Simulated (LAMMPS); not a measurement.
Amorphous carbon quenched from the melt at fixed density: one run of 216 atoms per density, cooled from 5500 to 300 K at 5×10¹³ K/s. The fixed boxes hold the glasses under strong tension (pressures at 300 K of -14.4, -17.5 and -10.3 GPa, in the order of the rows), so these are not carbons relaxed at zero pressure.

All values are model results, not measurements: classical MD, pair style lcbop, file C.lcbop (LAMMPS).

```
density (g/cm³)       coordination number  first peak of g(r)                                                              most common C-C-C angle  energy above diamond
---------------  ------------------------  ------------------  -----------------------------------------------------------------------------------  --------------------
1.8              2.93 (counted to 1.98 Å)  1.47 Å, height 9.7  at the 3° bin centred on 115.5°, after smoothing over three bins (mean of all 120°)         0.418 eV/atom
2                2.96 (counted to 1.98 Å)  1.47 Å, height 8.7  at the 3° bin centred on 118.5°, after smoothing over three bins (mean of all 120°)         0.363 eV/atom
2.2              2.97 (counted to 1.94 Å)  1.46 Å, height 9.5  at the 3° bin centred on 118.5°, after smoothing over three bins (mean of all 120°)         0.258 eV/atom
```

Caution: the crystal lost its order only once it was widened to this density.

Caution: at ambient pressure real C sublimes or decomposes before or as it melts, so this liquid is the model's.
